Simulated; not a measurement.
## A constructed model of the (111) surface of fcc Ir, a layer of Si in place of the second plane (bottom of the slab: a bare face, its two planes held)

All values below come from PBE (plane waves to 420 eV, PAW).

Set-up: 6 atoms, 10.8 Å thick at the start with caps and adatoms (thin: gaps and levels are the slab's own); mesh 16x16x1; 0.1 eV smearing; dipole correction on; 2 atoms held, the rest relaxed; held to the start's symmetry, so lower structures may exist; no spin, no spin-orbit, no U. In PBE it is, or lies within 0.01 eV a 1x1 cell of, the lowest of the 2 structures of its composition computed so far; subsurface sites and larger cells were not tried.

The work function of the top face is 4.49 eV, the energy released by relaxation comes out as 0.55 eV and the cost is about 80 core-seconds (a rough figure).
